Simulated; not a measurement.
```
CELL_PARAMETERS angstrom
      4.04958     0.00000     0.00000
     -2.02479     3.50704     0.00000
      0.00000     0.00000    44.89958
ATOMIC_POSITIONS crystal
  Ga 0.33333 0.66667 0.99792
  P  0.33333 0.66667 0.05137
  Ga 0.66667 0.33333 0.06814
  P  0.66667 0.33333 0.12166
  Ga 0.33333 0.66667 0.13842
  P  0.33333 0.66667 0.19194
  Ga 0.66667 0.33333 0.20871
  P  0.66667 0.33333 0.26222
  Ga 0.33333 0.66667 0.27899
  P  0.33333 0.66667 0.33251
  Ga 0.66667 0.33333 0.34928
  P  0.66667 0.33333 0.40280
  Ga 0.33333 0.66667 0.41957
  P  0.33333 0.66667 0.47309
  Ga 0.66667 0.33333 0.48986
  P  0.66667 0.33333 0.54338
  Ga 0.33333 0.66667 0.56015
  P  0.33333 0.66667 0.61366
  Ga 0.66667 0.33333 0.63044
  P  0.66667 0.33333 0.68397
  Ga 0.33333 0.66667 0.70062
  As 0.33333 0.66667 0.75623
  Ga 0.66667 0.33333 0.77499
  As 0.66667 0.33333 0.83053
  Ga 0.33333 0.66667 0.84928
  As 0.33333 0.66667 0.90481
  Ga 0.66667 0.33333 0.92357
  As 0.66667 0.33333 0.97906
```

Methods: PBE (plane waves to 420 eV, PAW); HSE06 (plane waves to 420 eV, PAW). Geometries and values that name no level are of the first. Spin–orbit coupling is left out; PBE gaps are too small against experiment. Its k-point mesh 9×9×1, Fermi–Dirac width 0.01 eV. HSE06 ran on meshes of its own (6×6×3); its edges and gaps are taken over the mesh and over extra points off it, mostly where PBE has its edges.

This cell holds two materials in layers. Name them, and give its gap and band alignment.

A (0001) superlattice of 10 layers of GaP and 4 of GaAs (both in the wurtzite type), in-plane lattice that of GaAs; the cell holds Ga14P10As4 (GaP and GaAs held in this type, which need not be the stable form). Offsets are the edge of GaAs less that of GaP.
* **strain of bulk GaP held on this lattice, in plane and along the normal**: +4.33 %, then -1.32 %
* **PBE gap of the superlattice over the mesh and listed points off it**: 0.21 eV
* **slope of the mean potential energy in GaP**: -0.4 MV/cm × e
* **slope of the mean potential energy in GaAs**: +0.8 MV/cm × e
* **valence offset, GaAs less GaP (PBE)**: +0.39 eV
* **valence offset, GaAs less GaP (HSE06 edges on the PBE line-up)**: +0.42 eV
* **conduction offset, GaAs less GaP (HSE06 edges on the PBE line-up)**: +0.20 eV
* **alignment (HSE06 edges on the PBE line-up)**: type II (staggered)
